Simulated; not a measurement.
Computed paths: interstitial H in spinel MgAl2O4 with all lengths changed by -1 %, charge state +1

Defect: interstitial H in spinel MgAl2O4 with all lengths changed by -1 %, charge state +1. These are PBE, PAW (plane waves to 420 eV) values and carry that method's errors.

Settings: 56 host sites, the strained lattice (strain from the relaxed PBE one, atoms relaxed), a 2×2×2 k-point mesh shifted by half a step, smearing 0.01 eV, spin-restricted, no image-charge correction. Static, classical nuclei. The charge state is imposed; whether it is stable for some Fermi level was not computed. Sites that were not tried may lie lower.

```tsv
Route	Start site over the lowest site run (eV)	Hop (Å)	Forward barrier (eV)	Backward barrier (eV)	Neighbours at the start	Neighbours at the saddle	Saddle order
H moves alone to another site	0.00	1.47	0.11	0.11	Al at 1.97; Mg at 2.09; O at 1.00, O at 1.77 Å	Al at 1.97; Mg at 1.97; O at 0.99, 2 O at 2.13, O at 2.18 Å	not checked, on a symmetry element
H moves alone to another site (a rearrangement that moves the defect's centre by under 1 Å)	0.00	0.66	0.24	0.24	Al at 1.97; Mg at 2.09; O at 1.00, O at 1.77 Å	Al at 1.83; 2 O at 1.25 Å	not checked, on a symmetry element
```

Paths come from climbing-image nudged elastic band runs.  A band can be held on a symmetry element, so unchecked saddle points there may be too high. A further band (H moves alone to another site, 1.94 Å) gave 0.11 eV forward on its own sampling, 0.11 eV above the lowest site run, but a shoulder points to a second hump between its images, so it is not taken as a result.

The whole set of runs took about 2.9 core-hours (a rough figure).
